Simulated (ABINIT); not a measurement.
Worked example: dielectric-response calculation of TlBr (Pm-3m, 2 atoms in the cell) in ABINIT.

Computed with LDA (PW92), norm-conserving pseudopotentials (PseudoDojo nc-sr-04 LDA standard) (plane waves; ABINIT 10.0.3).

The input file:

```
# TlBr, PseudoDojo nc-sr-04 LDA standard
pp_dirpath "./"
pseudos "Tl.upf, Br.upf"
acell 3*1.0
rprim
         7.5626272590    0.0000000000    0.0000000000
         0.0000000000    7.5626272590    0.0000000000
         0.0000000000    0.0000000000    7.5626272590
natom 2
ntypat 2
znucl 81 35
typat 1 2
xcart
         0.0000000000    0.0000000000    0.0000000000
         2.0009850000    2.0009850000    2.0009850000
      Angstrom
ecut 19
occopt 1
nband 10
kptopt 1
ngkpt 5 5 5
nshiftk 1
shiftk 0 0 0
istwfk *1
nstep 50
tolvrs1 1.0e-16
ndtset 3
prtwf1 1
getwfk2 1
iscf2 -3
kptopt2 2
nqpt2 1
qpt2 0 0 0
rfelfd2 2
tolwfr2 1.0e-20
prtwf2 1
getddk3 2
rfelfd3 3
getwfk3 1
kptopt3 2
nqpt3 1
qpt3 0 0 0
tolvrs3 1.0e-09
chneut 0
prtvol 1
```

Log, with long lists cut:

```
--- !BeginCycle
solver: {iscf: 7, nstep: 50, nline: 4, wfoptalg: 0, }
tolerances: {tolvrs: 1.00E-16, }
...

     iter   Etot(hartree)      deltaE(h)  residm     vres2
 ETOT  1  -74.605078081087    -7.461E+01 4.063E-01 9.310E+02
 ETOT  2  -76.009831050586    -1.405E+00 8.150E-02 1.029E+03
 ETOT  3  -76.431516680171    -4.217E-01 6.226E-02 1.129E+02
 ETOT  4  -76.450792278899    -1.928E-02 6.755E-04 7.759E+01
 ETOT  5  -76.476410466906    -2.562E-02 5.231E-04 1.514E+01
   [... 7 lines left out ...]
 ETOT 13  -76.481751852543     1.990E-13 1.676E-14 3.933E-12
 ETOT 14  -76.481751852543     2.842E-13 2.344E-15 4.521E-14
 ETOT 15  -76.481751852545    -1.819E-12 2.193E-17 4.926E-15
 ETOT 16  -76.481751852545     3.126E-13 3.351E-18 3.411E-17
 At SCF step   16       vres2   =  3.41E-17 < tolvrs=  1.00E-16 =>converged.

 Cartesian components of stress tensor (hartree/bohr^3)
  sigma(1 1)=  5.72863405E-04  sigma(3 2)=  0.00000000E+00
  sigma(2 2)=  5.72863405E-04  sigma(3 1)=  0.00000000E+00
  sigma(3 3)=  5.72863405E-04  sigma(2 1)=  0.00000000E+00

 ----iterations are completed or convergence reached----

 reduced coordinates (array xred) for    2 atoms
       0.000000000000      0.000000000000      0.000000000000
       0.500000000000      0.500000000000      0.500000000000
 cartesian forces (eV/Angstrom) at end:
    1     -0.00000000000000    -0.00000000000000    -0.00000000000000
    2     -0.00000000000000    -0.00000000000000    -0.00000000000000
 frms,max,avg= 0.0000000E+00 0.0000000E+00   0.000E+00  0.000E+00  0.000E+00 e/A
   [... lines left out ...]
 Fermi (or HOMO) energy (hartree) =   0.05703   Average Vxc (hartree)=  -0.35161
total_energy        : -7.64817518525445E+01
-Cartesian components of stress tensor (GPa)         [Pressure= -1.6854E+01 GPa]
 Unit cell volume ucvol=  4.3253184E+02 bohr^3
  WARNING : still subject to testing - especially symmetries.
 Unit cell volume ucvol=  4.3253184E+02 bohr^3
   [... lines left out ...]
   3    2   2    4         0.0000000000         0.0000000000

   1    1   3    4         0.0000000000         0.0000000000
   2    1   3    4         0.0000000000         0.0000000000
   3    1   3    4         2.1593384977         0.0000000000
   1    2   3    4         0.0000000000         0.0000000000
   2    2   3    4         0.0000000000         0.0000000000
   3    2   3    4        -2.1141626844         0.0000000000

 Calculation completed.
```

The run converged in 16 iterations. 

Summary of the result:
- Free energy E − TS: -2081.17 eV
- Fermi level (on the code's own zero): 1.55 eV
- Pressure: -16.85 GPa (mostly an artefact of the low 19 Ha cutoff: the same cell at 31 Ha gives -3.09 GPa)
- ε∞ at this k-point mesh, which may be far from converged in small-gap cells (xx, yy, zz): 6.10, 6.10, 6.10
- Born charges at this mesh (mean of the diagonal, e): Tl 2.16, Br -2.11

The starting cell has typed, rounded lattice constants, without a prior relaxation at this level. Its lattice was rescaled by up to half a per cent.

Cost on one core of a shared machine: roughly 4 min.
